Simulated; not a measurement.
A structure of GaN 3C slid on a shuffle plane (in a parent form that need not be the stable one) off equilibrium:

```yaml
crystal:
  lattice:
    - [3.21627, 0.00000, 0.00000]
    - [-1.60813, 2.78537, 0.00000]
    - [0.00000, 0.74277, 15.75644]
  atoms:
    - { symbol: Ga, position: [0.00000, 0.00000, 0.00000] }
    - { symbol: N, position: [0.98333, 0.96667, 0.12500] }
    - { symbol: Ga, position: [0.31111, 0.62222, 0.16667] }
    - { symbol: N, position: [0.29444, 0.58889, 0.29167] }
    - { symbol: Ga, position: [0.62222, 0.24445, 0.33333] }
    - { symbol: N, position: [0.60556, 0.21111, 0.45833] }
    - { symbol: Ga, position: [0.93333, 0.86667, 0.50000] }
    - { symbol: N, position: [0.91667, 0.83333, 0.62500] }
    - { symbol: Ga, position: [0.24444, 0.48889, 0.66667] }
    - { symbol: N, position: [0.22778, 0.45555, 0.79167] }
    - { symbol: Ga, position: [0.55556, 0.11111, 0.83333] }
    - { symbol: N, position: [0.67222, 0.34444, 0.95833] }
```

These are PBE (plane waves to 420 eV, PAW) values and carry that method's errors. Scalar-relativistic, without spin–orbit coupling. Its k-point mesh 9×9×2, Fermi–Dirac width 0.01 eV.

Question: What forces act on the atoms (eV/Å, in the order given)?

Answer: 
```json
[
 {"atom": "Ga1", "Fx": "0.000", "Fy": "0.147", "Fz": "0.106"},
 {"atom": "N2", "Fx": "0.000", "Fy": "-0.095", "Fz": "0.096"},
 {"atom": "Ga3", "Fx": "0.000", "Fy": "0.016", "Fz": "-0.073"},
 {"atom": "N4", "Fx": "0.000", "Fy": "-0.008", "Fz": "0.069"},
 {"atom": "Ga5", "Fx": "0.000", "Fy": "0.001", "Fz": "-0.068"},
 {"atom": "N6", "Fx": "0.000", "Fy": "0.001", "Fz": "0.067"},
 {"atom": "Ga7", "Fx": "0.000", "Fy": "0.004", "Fz": "-0.069"},
 {"atom": "N8", "Fx": "0.000", "Fy": "0.022", "Fz": "0.058"},
 {"atom": "Ga9", "Fx": "0.000", "Fy": "0.018", "Fz": "-0.092"},
 {"atom": "N10", "Fx": "0.000", "Fy": "0.079", "Fz": "-0.019"},
 {"atom": "Ga11", "Fx": "0.000", "Fy": "0.876", "Fz": "0.495"},
 {"atom": "N12", "Fx": "0.000", "Fy": "-1.062", "Fz": "-0.570"}
]
```
